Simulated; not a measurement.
Band offsets of InP less AlAs at a (001) junction, both in the zinc blende type on the lattice of InP, plain interfaces, from a 6/6 superlattice relaxed at PBE. Every level ran on that geometry; hybrids on coarser meshes.

Values marked by level come from PBE (plane waves to 420 eV, PAW); HSE06 (plane waves to 420 eV, PAW). Geometries and values that name no level are of the first. No spin–orbit coupling; PBE gaps are too small against experiment. Its k-point mesh 6×6×1, Fermi–Dirac width 0.01 eV. HSE06 ran on meshes of its own (5×5×4, 4×4×1); its edges and gaps are taken over the mesh and over extra points off it, mostly where PBE has its edges.

| level | valence offset (eV) | conduction offset (eV) | alignment |
|---|---|---|---|
| PBE | -0.06 | -0.75 | – |
| HSE06 edges, PBE line-up | [?] | [?] | – |
| HSE06 | [?] | [?] | – |

**Question.** Some entries are withheld; supply them.

**Answer.** 
- HSE06 edges, PBE line-up, valence offset (eV): -0.05
- HSE06 edges, PBE line-up, conduction offset (eV): -0.59
- HSE06, valence offset (eV): -0.08
- HSE06, conduction offset (eV): -0.62

Against the last row, PBE's valence offset differs by +0.02 eV and its conduction offset by -0.13 eV (PBE less that row).
